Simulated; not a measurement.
System: antifluorite K2O. Method: RPBE (plane waves, PAW).

The run printed, among other lines:

```
Crystal: 3 atoms, lattice volume = 76.350 Å³
Basis set: ecut = 520 eV, 2085 PW (Γ), exchange–correlation on 72×72×72 points (8 copies of the dense FFT grid, shifted against one another)
Bands: 16, of which v1, the nominal top of the filled ones, is band 12 counted from 1 (11 counted from 0)
Symmetry: 48 space group operations
Space group: Fm-3m (ITA 225), of the structure as read, at distance tolerance 4.2e-5 Å
k-points: 47 of 1000
Functional: x = rpbe, c = pbe(β = 0.06672455060314922)
SCF iter   1: F=—  HF=-3653.758805 eV  |F-HF|=—  |Δ(HF+E_count)|=         —  Δρ=6.96e-3  dr2=5.11e-2
SCF iter   2: F=—  HF=-3653.770279 eV  |F-HF|=—  |Δ(HF+E_count)|=   1.15e-2  Δρ=1.20e-2  dr2=1.09e-1
  ...
SCF iter   7: F=—  HF=-3653.751755 eV  |F-HF|=—  |Δ(HF+E_count)|=   1.59e-6  Δρ=3.36e-6  dr2=8.09e-9
SCF iter   8: F=-3653.751755 eV  HF=-3653.751755 eV  |F-HF|=1.53e-10  |Δ(HF+E_count)|=   6.16e-8  Δρ=3.25e-7  dr2=4.34e-11
SCF 1 converged in 8 iterations: F = -3653.751755 eV  dr2 = 4.34e-11
SCF converged after 8 iterations
Free energy (F): -3653.751755 eV
Internal energy: -3653.751755 eV  (E = F + TS)
E sigma→0 (E₀):  -3653.751755 eV
Fermi energy:    4.965952 eV
--- Forces (eV/Å), atoms counted from 1 ---
  atom   1  K     -0.00000000     0.00000000    -0.00000000
  atom   2  K     -0.00000000    -0.00000000    -0.00000000
  atom   3  O     -0.00000000    -0.00000000    -0.00000000
--- Stress (GPa, compression-positive) ---
       -0.816309       0.000000       0.000000
        0.000000      -0.816309      -0.000000
       -0.000000      -0.000000      -0.816309
  P = ⅓ Tr σ = -0.8163 GPa (-8.163 kbar)
```

**Question.** Write an input file that could have produced this run (the log leaves some choices open).

**Answer.** This is not unique; one that fits is 
Input:
```yaml
crystal:
  lattice:
    - [0.0, 3.3671310873, 3.3671310873]
    - [3.3671310873, 0.0, 3.3671310873]
    - [3.3671310873, 3.3671310873, 0.0]
  atoms:
    - { symbol: K, position: [0.25, 0.25, 0.25] }
    - { symbol: K, position: [0.75, 0.75, 0.75] }
    - { symbol: O, position: [0.0, 0.0, 0.0] }
basis:
  ecutwfc: 520
  ecutrho_ratio: 4
  xc_grid: 2
kpoints:
  mp_grid: { grid: [10, 10, 10] }
hamiltonian:
  xc: rpbe
  dispersion: none
  pseudopotentials: { kind: paw }
scf:
  occupations: { method: fermi_dirac, width: 0.01 }
  convergence: { dr2_threshold: 0.0000000003 }
output:
  forces: true
  stress: true
  eigenvalues: true
```

The cell is one volume of an energy–volume scan, off the minimum.

The PAW data were made under PBE.

Note: the cell is over a tenth larger than the published one: the level's own overestimate first of all, though another phase or state, or a fault of the published cell, is possible.
